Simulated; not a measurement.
## Unnamed-code run on GaGePt6 (I-42m, 8 atoms in the cell): self-consistent single point

Computed with PBEsol, PAW files made with PBE (plane waves; the unnamed code).

Input:

Unnamed-code input:
```yaml
crystal:
  lattice:
    - [-2.76054500, 2.76054500, 3.97615500]
    - [2.76054500, -2.76054500, 3.97615500]
    - [2.76054500, 2.76054500, -3.97615500]
  atoms:
    - { symbol: Ga, position_ang: [0.00000000, 0.00000000, 0.00000000] }
    - { symbol: Ge, position_ang: [0.00000000, 0.00000000, 3.97615500] }
    - { symbol: Pt, position_ang: [1.09284455, 1.09284455, 5.92836758] }
    - { symbol: Pt, position_ang: [1.09284455, -1.09284455, 2.02394242] }
    - { symbol: Pt, position_ang: [1.66770045, 1.66770045, 1.95221258] }
    - { symbol: Pt, position_ang: [-1.09284455, 1.09284455, 2.02394242] }
    - { symbol: Pt, position_ang: [0.00000000, 2.76054500, 0.00000000] }
    - { symbol: Pt, position_ang: [2.76054500, 0.00000000, 0.00000000] }
basis:
  ecutwfc: 420.0
kpoints:
  mp_grid: { grid: [5, 5, 5] }
hamiltonian:
  xc: pbesol
  pseudopotentials: { paw: { folder: ./paw }, kind: paw }
scf:
  occupations: { method: gaussian, width: 0.2 }
output:
  forces: true
  eigenvalues: true
  stress: true
```

Output, abridged:

```
WARN dft: RAYON_NUM_THREADS=1 ignored (pool sized by the plan → 1); use --threads N
Pseudopotentials: kind: paw
Pseudopotential: Ga, paw, valence charge 13
Pseudopotential: Ge, paw, valence charge 14
Pseudopotential: Pt, paw, valence charge 18
Crystal: 8 atoms, lattice volume = 121.203 Å³
Basis set: ecut = 420 eV, 2365 PW (Γ), exchange–correlation on 80×80×80 points (8 copies of the dense FFT grid, shifted against one another)
Bands: 81, of which v1, the nominal top of the filled ones, is band 68 counted from 1 (67 counted from 0)
Symmetry: 8 space group operations
Space group: I-42m (ITA 121), of the structure as read, at distance tolerance 4.9e-5 Å
k-points: 18 of 125 (time reversal used)
PAW frozen core: Ga, regenerated for the run's functional, and the local potential with it
PAW frozen core: Ge, regenerated for the run's functional, and the local potential with it
PAW frozen core: Pt, regenerated for the run's functional, and the local potential with it
Initial density: superposition of atomic densities (chi_scale 0.1, normalization cell, long waves kept (reshape's long-wave potential 0.00 eV rms))
Initial wavefunctions: pseudopotential atomic-orbital guess
Eigensolver: davidson
Functional: x = pbesol(κ = 0.804, μ = 0.12345679012345678), c = pbesol(β = 0.046)
SCF iter   1: F=—  HF=-82316.867741 eV  |F-HF|=—  |Δ(HF+E_count)|=         —  Δρ=1.08e-1  dr2=1.70e1  ethr=3.10e-3  ⟨swp⟩=4.8  Hψ=4419  notcnv=0
all-band conjugate gradients solve this SCF's bands
preconditioner: auto → Kerker (q_TF=auto, 2.778 Å⁻¹)
SCF iter   2: F=—  HF=-82313.586165 eV  |F-HF|=—  |Δ(HF+E_count)|=    3.28e0  Δρ=5.50e-2  dr2=4.78e0  ethr=3.10e-3  ⟨swp⟩=2.0  Hψ=2285  notcnv=0  defer=91
SCF iter   3: F=—  HF=-82312.388304 eV  |F-HF|=—  |Δ(HF+E_count)|=    1.20e0  Δρ=1.11e-2  dr2=2.05e-1  ethr=3.10e-3  ⟨swp⟩=2.4  Hψ=2211  notcnv=0  defer=91
SCF iter   4: F=—  HF=-82312.329301 eV  |F-HF|=—  |Δ(HF+E_count)|=   5.90e-2  Δρ=4.86e-3  dr2=3.77e-2  ethr=1.52e-4  ⟨swp⟩=2.0  Hψ=2533  notcnv=0  defer=100
SCF iter   5: F=—  HF=-82312.311191 eV  |F-HF|=—  |Δ(HF+E_count)|=   1.81e-2  Δρ=1.62e-3  dr2=8.15e-3  ethr=2.79e-5  ⟨swp⟩=2.2  Hψ=1784  notcnv=0  defer=100
SCF iter   6: F=—  HF=-82312.309449 eV  |F-HF|=—  |Δ(HF+E_count)|=   1.74e-3  Δρ=5.63e-4  dr2=4.07e-4  ethr=6.03e-6  ⟨swp⟩=2.0  Hψ=2095  notcnv=0  defer=100
SCF iter   7: F=—  HF=-82312.308965 eV  |F-HF|=—  |Δ(HF+E_count)|=   4.84e-4  Δρ=2.43e-4  dr2=1.01e-4  ethr=3.01e-7  ⟨swp⟩=2.0  Hψ=2092  notcnv=0  defer=100
SCF iter   8: F=—  HF=-82312.308945 eV  |F-HF|=—  |Δ(HF+E_count)|=   2.02e-5  Δρ=9.63e-5  dr2=1.50e-5  ethr=7.48e-8  ⟨swp⟩=2.0  Hψ=1937  notcnv=0  defer=100
SCF iter   9: F=—  HF=-82312.308957 eV  |F-HF|=—  |Δ(HF+E_count)|=   1.19e-5  Δρ=1.74e-5  dr2=7.39e-7  ethr=1.11e-8  ⟨swp⟩=2.0  Hψ=1884  notcnv=0  defer=100
SCF iter  10: F=-82312.308957 eV  HF=-82312.308957 eV  |F-HF|=6.81e-8  |Δ(HF+E_count)|=   3.36e-8  Δρ=6.69e-6  dr2=8.60e-8  ethr=7.41e-11  ⟨swp⟩=9.6  Hψ=6207  notcnv=0
SCF 1 converged in 10 iterations: F = -82312.308957 eV  dr2 = 8.60e-8
SCF converged after 10 iterations
Free energy (F): -82312.308957 eV
Harris-Foulkes:  -82312.308957 eV  (|F-HF|=6.81e-8)
Internal energy: -82312.217935 eV  (E = F + TS)
E sigma→0 (E₀):  -82312.263446 eV
Entropy (-TS):   -0.091022 eV (-11.378 meV/atom)
Fermi energy:    20.638381 eV
--- Per-component energies (eV) ---
  E_band       = -945.525620
  E_kinetic    = 3791.511619
  E_local      = -11683.317280  (includes V_loc(G=0)·N_el)
  E_nonlocal   = 1372.660294
  E_hartree    = 4974.299513
  E_xc         = -1522.114234
  E_vxc        = -1749.606497  (∫ρ·V_xc dr)
  E_paw        = -60003.946743  (= ΣΔE_a)
  E_vpaw       = -2625.389843  (= ΣTr[D̂ρ^β])
  E_aug_tail   = 0.006649  (compensation charges beyond the density's cutoff)
  E_ewald      = -19244.820858
  E_core_change = 3.503104  (= ΣΔE_core)
  E_smearing   = -0.091022  (= −TS)
  E_closure    = -0.000000  (closes the sum)
  Σ components = -82312.308957   (vs F -82312.308957, Δ=0.00e0)
--- Forces (eV/Å), atoms counted from 1 ---
  atom   1  Ga    -0.00000000    -0.00000000    -0.00000000
  atom   2  Ge    -0.00000000    -0.00000000     0.00000000
  atom   3  Pt     0.08976269     0.08976269     0.04713072
  atom   4  Pt     0.08976269    -0.08976269    -0.04713072
  atom   5  Pt    -0.08976269    -0.08976269     0.04713072
  atom   6  Pt    -0.08976269     0.08976269    -0.04713072
  atom   7  Pt    -0.00000000     0.00000000    -0.00000000
  atom   8  Pt    -0.00000000    -0.00000000     0.00000000
  max |Σ_I F_I| component: 1.11e-16 eV/Å
--- Stress (GPa, compression-positive) ---
       -4.099805      -0.000000      -0.000000
        0.000000      -4.099805       0.000000
       -0.000000       0.000000      -3.146339
  P = ⅓ Tr σ = -3.7820 GPa (-37.820 kbar)
  The stress holds the Pulay correction. Without it, at fixed plane waves, as pw.x and ABINIT print it: P = -3.8539 GPa
--- Band table (eV; the first three rows and the last of 18) ---
  k-point 0: bands = ["-77.8706", "-77.8594", "-77.8594", "-77.8520", "-77.7650", "-77.7635", "-32.1708", "-32.1393", "-32.1393", "-32.1322", "-32.0753", "-32.0604", "-32.0549", "-32.0549", "-31.9216", "-31.9216", "-31.8738", "-31.8291", "-31.8242", [...]
  k-point 1: bands = ["-77.8686", "-77.8598", "-77.8594", "-77.8534", "-77.7650", "-77.7638", "-32.1574", "-32.1398", "-32.1279", "-32.1048", "-32.0665", "-32.0631", "-32.0367", "-32.0247", "-31.9337", "-31.9302", "-31.8852", "-31.8475", "-31.8400", [...]
  k-point 2: bands = ["-77.8634", "-77.8604", "-77.8594", "-77.8576", "-77.7650", "-77.7641", "-32.1401", "-32.1252", "-32.0946", "-32.0814", "-32.0532", "-32.0164", "-32.0102", "-31.9858", "-31.9456", "-31.9413", "-31.9214", "-31.8947", "-31.8807", [...]
  k-point 17: bands = ["-77.8682", "-77.8605", "-77.8587", "-77.8527", "-77.7650", "-77.7648", "-32.1341", "-32.1007", "-32.0853", "-32.0720", "-32.0498", "-32.0393", "-32.0302", "-32.0092", "-31.9250", "-31.9102", "-31.9059", "-31.8828", [...]
```

The run converged in 10 iterations.

The starting cell comes from a database of computed structures (which also holds hypothetical and non-ambient phases and stackings), without a prior relaxation at this level. Spin-orbit coupling is off. Spin polarisation is off. With a pressure of about -4 GPa the cell is away from its equilibrium volume at this level. The unnamed code's pressure includes its estimate of the finite-basis (Pulay) stress.
